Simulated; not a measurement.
Mo6PbS8, response to strain

Start from Mo$_{6}$PbS$_{8}$ (space group R-3, No. 148; a = 9.0881 Å, c = 11.4429 Å (hexagonal axes)). Axes: x lies along a and z along c of the hexagonal cell.

Strains are applied to the cell and any free atomic positions relax; under stress the whole cell relaxes.

The values are results of PBEsol (plane waves to 420 eV, PAW, no SOC), not measurements.

Notes on the quantities. energy relative to the base: free energy F.

```tsv
variant	energy relative to the base	volume per atom
base	0 meV/atom	18.19 Å³
isotropic strain −3.67 %	+77 meV/atom	16.26 Å³
isotropic strain +3.67 %	+47 meV/atom	20.27 Å³
uniaxial stress, 5 GPa tension along x	+31 meV/atom	19.04 Å³
uniaxial stress, 0.5 GPa tension along z	+0.1 meV/atom	18.20 Å³
```

Without a gap, meshes like the base's 6×6×6 leave anisotropic stresses uncertain by several tenths of a GPa, and small strain energies with them. Stability under load was not tested beyond the relaxation. All final runs are without spin polarisation.

The program is a code for electronic structure.
